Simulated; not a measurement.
A periodic model of amorphous Ge19Se38Ag3:

```yaml
crystal:
  lattice:
    - [11.80166, 0.05894, -0.26254]
    - [0.05894, 11.89737, -0.52155]
    - [-0.26254, -0.52155, 11.36714]
  atoms:
    - { symbol: Ge, position: [0.28650, 0.38769, 0.91176] }
    - { symbol: Ge, position: [0.04156, 0.21546, 0.71536] }
    - { symbol: Ge, position: [0.77259, 0.28933, 0.66968] }
    - { symbol: Ge, position: [0.70121, 0.76794, 0.94310] }
    - { symbol: Ge, position: [0.47569, 0.55942, 0.09138] }
    - { symbol: Ge, position: [0.78731, 0.32526, 0.18066] }
    - { symbol: Ge, position: [0.14186, 0.27033, 0.42816] }
    - { symbol: Ge, position: [0.78723, 0.73974, 0.21793] }
    - { symbol: Ge, position: [0.01235, 0.84045, 0.41246] }
    - { symbol: Ge, position: [0.85163, 0.00871, 0.21311] }
    - { symbol: Ge, position: [0.43887, 0.50307, 0.43088] }
    - { symbol: Ge, position: [0.23227, 0.06601, 0.93896] }
    - { symbol: Ge, position: [0.19928, 0.78607, 0.96229] }
    - { symbol: Ge, position: [0.47840, 0.94683, 0.96454] }
    - { symbol: Ge, position: [0.61815, 0.68360, 0.67121] }
    - { symbol: Ge, position: [0.58974, 0.22251, 0.87335] }
    - { symbol: Ge, position: [0.58519, 0.02149, 0.39824] }
    - { symbol: Ge, position: [0.51608, 0.43664, 0.77401] }
    - { symbol: Ge, position: [0.33270, 0.80268, 0.33805] }
    - { symbol: Se, position: [0.96471, 0.44585, 0.22785] }
    - { symbol: Se, position: [0.60206, 0.48949, 0.57937] }
    - { symbol: Se, position: [0.92628, 0.02691, 0.41160] }
    - { symbol: Se, position: [0.86147, 0.70187, 0.40749] }
    - { symbol: Se, position: [0.32452, 0.34067, 0.36646] }
    - { symbol: Se, position: [0.80854, 0.70041, 0.75159] }
    - { symbol: Se, position: [0.92011, 0.83636, 0.10924] }
    - { symbol: Se, position: [0.35781, 0.01447, 0.78388] }
    - { symbol: Se, position: [0.18073, 0.14594, 0.58261] }
    - { symbol: Se, position: [0.78618, 0.26896, 0.39294] }
    - { symbol: Se, position: [0.65929, 0.91882, 0.21525] }
    - { symbol: Se, position: [0.14357, 0.80332, 0.25176] }
    - { symbol: Se, position: [0.32898, 0.66984, 0.49516] }
    - { symbol: Se, position: [0.88079, 0.10952, 0.75250] }
    - { symbol: Se, position: [0.34411, 0.04748, 0.11195] }
    - { symbol: Se, position: [0.13476, 0.15900, 0.24405] }
    - { symbol: Se, position: [0.98973, 0.41418, 0.43515] }
    - { symbol: Se, position: [0.97354, 0.39658, 0.68842] }
    - { symbol: Se, position: [0.67902, 0.96598, 0.57811] }
    - { symbol: Se, position: [0.66049, 0.05104, 0.93500] }
    - { symbol: Se, position: [0.59168, 0.20960, 0.34458] }
    - { symbol: Se, position: [0.24814, 0.52434, 0.07171] }
    - { symbol: Se, position: [0.44265, 0.76605, 0.17110] }
    - { symbol: Se, position: [0.13072, 0.25005, 0.92307] }
    - { symbol: Se, position: [0.89435, 0.15158, 0.09340] }
    - { symbol: Se, position: [0.73457, 0.59593, 0.06882] }
    - { symbol: Se, position: [0.52561, 0.83151, 0.57202] }
    - { symbol: Se, position: [0.57066, 0.50635, 0.28283] }
    - { symbol: Se, position: [0.38227, 0.99569, 0.41196] }
    - { symbol: Se, position: [0.73298, 0.36839, 0.88493] }
    - { symbol: Se, position: [0.05047, 0.64807, 0.87366] }
    - { symbol: Se, position: [0.44673, 0.29962, 0.00737] }
    - { symbol: Se, position: [0.28625, 0.44494, 0.71659] }
    - { symbol: Se, position: [0.15735, 0.65102, 0.70672] }
    - { symbol: Se, position: [0.51599, 0.22731, 0.67785] }
    - { symbol: Se, position: [0.09807, 0.84986, 0.60648] }
    - { symbol: Se, position: [0.50943, 0.67657, 0.84388] }
    - { symbol: Se, position: [0.07170, 0.94682, 0.92234] }
    - { symbol: Ag, position: [0.16953, 0.35624, 0.17227] }
    - { symbol: Ag, position: [0.32803, 0.79498, 0.76498] }
    - { symbol: Ag, position: [0.89127, 0.88890, 0.68819] }
```

These are PBE-D3(BJ), scalar-relativistic without spin-orbit coupling, PAW (unnamed code default set, large-core Se) (plane waves to 420 eV) values and carry that method's errors. Neutral PBE cell, which sets geometry, pressure and energy: sampling: a 2×2×2 Γ-centred mesh; Fermi-Dirac width 0.05 eV; collinear spin, started from a total moment of 1 μB.

The cell was made by melting and quenching with the CHGNet potential and then relaxed with DFT. The hot cell started wider than the set density and was brought back towards it in steps. It is the lowest in DFT energy of 3 quenches. It is a model cell: composition and starting density were chosen by hand, and all elements were melted together. The geometry includes D3(BJ) dispersion. Its density started from a set value of 4.42 and ended at 4.91 g/cm³. The simulated quench (nominally 74 K/ps over its main leg) is rapid and tends to freeze in more defects than a deposited or slowly cooled glass has. A cell of this size samples the disorder only roughly. Volume and shape were free in the relaxation.

Q: Give the pressure and the spacing of the highest filled and lowest empty levels.

A: 
- Pressure on a 2×2×2 Γ-centred mesh = 0.0 kbar
- Largest force and stress component on that mesh (the relaxation ran on one k-point at (1/4, 1/4, 1/4)) = 0.08 eV/Å and 0.0 GPa
- Level gap on a 2×2×2 Γ-centred mesh (PBE) = none (a half-filled band crosses the Fermi energy; its levels spread over 0.27 eV on the mesh)
- Net moment = 0.00 μB

The cell holds an odd number of electrons and ends without a net moment, so one band is left half filled at the Fermi energy. A closed spacing in one fast-quenched cell at PBE doesn't show the material to be a metal.

Neighbours within Ge-Ge 2.85 Å, Ge-Se 2.94 Å, Ge-Ag 3.18 Å, Se-Se 2.76 Å, Se-Ag 3.18 Å, Ag-Ag 3.48 Å count as bonded.
